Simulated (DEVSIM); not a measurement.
System: TiN/La2O3/SiO2/n-Si capacitor, at 300 K.

Layer 1 from the left is La2O3, thickness (nm) 17.0. Layer 2 from the left is SiO2, thickness (nm) 0.670. Layer 3 from the left is Si, thickness (nm) 8900, Nd (cm⁻³) 4.2e15.

Metal gate on the left, work function 4.7 eV. Fixed charge at the semiconductor interface 2.2e11 cm⁻² (in units of +e); no interface traps.

The device is made up for the run: typed textbook-type constants, with dimensions and the other settings drawn at random. Values at 300 K.

La2O3: gap (eV) 5.8, affinity (eV) 1.8, permittivity 27. SiO2: gap (eV) 9, affinity (eV) 0.9, permittivity 3.9. Si: gap (eV) 1.124, affinity (eV) 4.05, permittivity 11.7, Nc (cm⁻³) 2.86e19, Nv (cm⁻³) 3.1e19.

Simulated with DEVSIM: 1D Poisson equation in equilibrium, Boltzmann statistics, complete ionisation; no quantum confinement or tunnelling. Metal contacts follow the ideal Schottky-Mott rule: no Fermi-level pinning, no interface dipoles.

Problem. What does the simulation give for the minimum of the low-frequency capacitance, the flat-band voltage, the threshold voltage (band bending 2φF)?

Solution. minimum of the low-frequency capacitance 0.0253 μF/cm²; flat-band voltage 0.39 V; threshold voltage (band bending 2φF) -0.30 V.
